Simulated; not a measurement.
A self-consistent single point of a (111) slab of Te2Pt (cut from a parent of space group no. 164; 18 atoms in the cell) with the unnamed code.

Method of the run: RPBE, PAW files made with PBE (plane waves; the unnamed code).

```
PtTe2
1.0
    6.87848     0.00000     0.00000
    3.43924     5.73098     0.00000
    0.00000     0.00000    26.91600
Te Pt
12 6
Cartesian
  2.72125   4.38318   8.95240
  5.01408   1.85301   8.00000
  6.16049   3.69520  10.85051
  1.57483   1.16503   9.89820
  2.72126   3.00723  12.74860
  5.01408   0.47705  11.79629
  6.16049   2.31925  14.64680
  5.01408   5.52005  13.69451
  2.72125   1.63127  16.54489
  8.45332   4.83207  15.59260
  6.16049   0.94329  18.44311
  5.01408   4.14409  17.49080
  7.30691   5.63960   9.42531
  3.86766   4.95161  11.32340
  7.30690   4.26363  13.22160
  3.86767   3.57566  15.11971
  7.30691   2.88768  17.01780
  3.86767   2.19970  18.91600
```

Reference input (self-consistent single point, DFT, PBE, plane waves, PAW files): kpoints.mp_grid.grid = 3 3 1; hamiltonian.xc = pbe; hamiltonian.pseudopotentials = {kind: paw} (the program's default PAW files); scf.occupations.method = fermi_dirac; scf.occupations.width = 0.1 eV. This run's input differs from it in these lines:

Unnamed-code input:
```diff
@@ -27,3 +27,3 @@
 hamiltonian:
-  xc: pbe
+  xc: rpbe
   pseudopotentials: { paw: { folder: ./paw }, kind: paw }
```

The program printed (abridged):

```
SCF iter   1: F=—  HF=-159103.006924 eV  |F-HF|=—  |Δ(HF+E_count)|=         —  Δρ=3.19e-2  dr2=1.85e1  ethr=3.10e-3  ⟨swp⟩=8.2  Hψ=3732  notcnv=0  defer=48
all-band conjugate gradients solve this SCF's bands
preconditioner: auto → LDOS
SCF iter   2: F=—  HF=-159102.917067 eV  |F-HF|=—  |Δ(HF+E_count)|=   8.99e-2  Δρ=2.47e-2  dr2=1.02e1  ethr=3.10e-3  ⟨swp⟩=3.0  Hψ=1959  notcnv=0  defer=54
   [... lines left out ...]
SCF iter   7: F=—  HF=-159101.069558 eV  |F-HF|=—  |Δ(HF+E_count)|=   1.64e-4  Δρ=4.40e-5  dr2=4.03e-5  ethr=7.37e-8  ⟨swp⟩=2.0  Hψ=1345  notcnv=0  defer=56
SCF iter   8: F=—  HF=-159101.069206 eV  |F-HF|=—  |Δ(HF+E_count)|=   3.52e-4  Δρ=1.28e-5  dr2=2.14e-6  ethr=1.34e-8  ⟨swp⟩=2.0  Hψ=1346  notcnv=0  defer=56
SCF iter   9: F=—  HF=-159101.069208 eV  |F-HF|=—  |Δ(HF+E_count)|=   2.13e-6  Δρ=4.91e-6  dr2=4.35e-7  ethr=7.13e-10  ⟨swp⟩=4.0  Hψ=1928  notcnv=0  defer=56
SCF iter  10: F=-159101.069209 eV  HF=-159101.069209 eV  |F-HF|=6.89e-8  |Δ(HF+E_count)|=   5.42e-7  Δρ=1.50e-6  dr2=3.13e-8  ethr=3.33e-11  ⟨swp⟩=19.0  Hψ=5364  notcnv=0
SCF 1 converged in 10 iterations: F = -159101.069209 eV  dr2 = 3.13e-8
Free energy (F): -159101.069209 eV
Internal energy: -159100.730710 eV  (E = F + TS)
E sigma→0 (E₀):  -159100.899959 eV
Entropy (-TS):   -0.338499 eV (-18.805 meV/atom)
Fermi energy:    2.862719 eV
--- Forces (eV/Å), atoms counted from 1 ---
  atom   1  Te     0.39990650    -0.31483395    -0.46241566
  atom   2  Te    -0.22238943    -0.23365717     0.38249065
  atom   3  Te     0.06710706    -0.46385608    -0.91081417
  atom   4  Te     0.12423386     0.42343966    -0.65511872
  atom   5  Te     0.01928625    -0.68432580    -0.26398463
  atom   6  Te    -0.07867003     0.56170075     0.31288749
  atom   7  Te    -0.06663720    -0.72592707    -0.62410967
  atom   8  Te    -0.08813345     0.55179615     0.05489087
   [... lines left out ...]
  atom  18  Pt     0.52413256    -0.13913025    -1.25665679
--- Stress (GPa, compression-positive) ---
        1.884592      -0.003025      -0.087045
       -0.003025       1.222533      -0.044587
       -0.087045      -0.044587       1.169308
  P = ⅓ Tr σ = 1.4255 GPa (14.255 kbar)
  The stress holds the Pulay correction. Without it, at fixed plane waves, as pw.x and ABINIT print it: P = 1.4078 GPa
```

The run converged in 10 iterations. Against the reference run the largest force goes from 1.622 to 1.369 eV/Å.

The starting cell comes from a database of computed structures (which also holds hypothetical and non-ambient phases and stackings), without a prior relaxation at this level. The slab is cut from that crystal, and its faces are unrelaxed. Its lattice was rescaled in the plane by a random factor within 2.5 % of one. Spin-orbit coupling is off. Spin polarisation is off. The two faces of this cut differ, and no dipole correction was used. Forces in this geometry exceed 1 eV/Å.

Cost on one core of a shared machine: roughly 2 min.
